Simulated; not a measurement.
# Variants of one calculation on a sheet of ZrS₂ (3 atoms in the cell)

```xyz
3
Lattice="3.5750 0.0000 0.0000 -1.7875 3.0960 0.0000 0.0000 0.0000 16.9473" Properties=species:S:1:pos:R:3 pbc="T T T"
Zr     0.0000     0.0000     8.4737
S      0.0000     2.0640     9.9473
S      1.7875     1.0320     7.0000
```

Base run A: LDA (PW92), default PAW files made with PBE run with an electronic-structure code, self-consistent single point.

Its settings: basis.ecutwfc = 420 eV; kpoints.mp_grid.grid = 11 11 1; hamiltonian.xc = lda; hamiltonian.pseudopotentials = {kind: paw} (the program's default PAW files); scf.occupations.method = fermi_dirac; scf.occupations.width = 0.1 eV.

The starting cell was generated: these elements placed on a structure prototype, without a prior relaxation; it need not be a known phase or ordering of this composition. Its lattice was rescaled in the plane by a random factor within 2.5 % of one.

ΔF is the free energy per atom less that of run A. A dash stands where there is no value to compare (another energy zero or no entropy term, no result, no spin, no clean gap, or a mesh too coarse for one). Total energies depend on the potentials, the functional and any Hubbard or dispersion term, so they are compared only between runs that share all of them.

Runs:
- B: vacuum of 12 angstrom (first run: 14 Å); efield.axis: default → 3; efield.dipole_correction: default → true
- C: scf.occupations.width: 0.1 eV → 0.5 eV
- D: vacuum of 12 angstrom (first run: 14 Å)
- E: kpoints.mp_grid.grid: 11 11 1 → 9 9 1; hamiltonian.xc: lda → pbe [PBE]
- F: scf.convergence.dr2_threshold: default (1e-07 eV) → 1e-08 eV
- G: scf.mixing.algorithm: default (the program chose MSR1) → anderson; scf.mixing.ndim: default → 12
- H: scf.mixing.preconditioner: default (the program chose none) → kerker; scf.mixing.q_tf: default → 0.2
- I: scf.mixing.algorithm: default (the program chose MSR1) → broyden; scf.mixing.beta: default → 0.3

| run | ΔF (meV/atom) | largest force (eV/Å) | gap on the mesh (eV) | k-points |
|---|---|---|---|---|
| A | 0.00 | 0.215 | 0.814 | 16 |
| B | 0.01 | 0.215 | 0.814 | 16 |
| C | -85.1 | 0.023 | – | 16 |
| D | 0.01 | 0.215 | 0.814 | 16 |
| E | – | 0.309 | 0.935 | 12 |
| F | 0.00 | 0.215 | 0.814 | 16 |
| G | 0.00 | 0.215 | 0.814 | 16 |
| H | 0.00 | 0.215 | 0.814 | 16 |
| I | 0.00 | 0.215 | 0.814 | 16 |

Run E against A: The largest force goes from 0.215 to 0.309 eV/Å and the gap on the mesh goes from 0.814 to 0.935 eV.

Run C against A: The free energy falls by 85.1 meV/atom and the largest force goes from 0.215 to 0.023 eV/Å.

Run F against A: The free energy is nearly the same (within 1 meV/atom), the largest force stays at 0.215 eV/Å and the gap on the mesh stays at 0.814 eV.

Keys are those of the program.
